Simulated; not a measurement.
# TaSi2: Si → Al

Take TaSi2 (space group P6_222, No. 180; a = 4.7760 Å, c = 6.5628 Å) as the base.

Perturbation: full substitution Si → Al, then cell and atoms are relaxed.

Method: r2SCAN, no spin-orbit coupling. k-mesh 11×11×7 (Γ-centred); smearing 0.05 eV (Fermi–Dirac).

```json
{
 "volume_per_atom": "16.59 Å³ (base 14.40 Å³)",
 "density": "7.84 g/cm³ (base 9.11 g/cm³)",
 "lattice_parameter_a": "4.989 Å (base 4.776 Å)",
 "c/a ratio": "1.389 (base 1.374)",
 "space_group": "P6_222 (No. 180) (base P6_222 (No. 180))",
 "shortest_interatomic_distance": "2.711 Å (base 2.550 Å)",
 "band_gap": "zero (base zero)"
}
```

Final structure:

```
TaAl2
1.0
    4.98903     0.00000     0.00000
   -2.49451     4.32063     0.00000
    0.00000     0.00000     6.92792
Ta Al
3 6
Cartesian
  2.49451   0.00000   0.00000
  1.24726   2.16031   2.30931
 -1.24726   2.16031   4.61861
  0.00000   1.48305   0.00000
  3.70467   0.74153   2.30931
  1.21015   3.57910   4.61861
  2.49451   2.83757   0.00000
 -1.21015   3.57910   2.30931
  1.28436   0.74153   4.61861
```

Whether these cells are dynamically stable was not tested. As relaxed here, TaAl2 is a hypothetical phase, not in the database extracts checked. The final runs are not spin-polarised. An odd electron count without spin: TaAl2 and TaSi2. TaAl2 has a higher density of states at the Fermi level than TaSi2 (0.57 against 0.32 states/eV/atom).
